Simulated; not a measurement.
## Layer couplings of InP

Some of 20 computed stackings. The model is E = E0 − Σ J_n ⟨s_i s_(i+n)⟩ a layer, n up to 3.

Calculation: PBE (plane waves to 420 eV, PAW). Spin–orbit coupling is left out; PBE gaps are too small against experiment.

```
Hägg sequence  E − E(3C) (meV a layer)
-------------  -----------------------
--+-+                             +8.8
--+-+-++                          +8.2
---+-+                            +7.3
---++-+-++                        +6.5
---+++                            +3.6
---+--+                           +6.2
----+-++++                        +4.3
--+-+-+-++                        +8.7
---+-+++                          +5.4
```

Q: Fit the couplings to all stackings.

A: J1 = +5.6, J2 = -0.2, J3 = 0.0 meV, rms error 0.0 meV a layer.
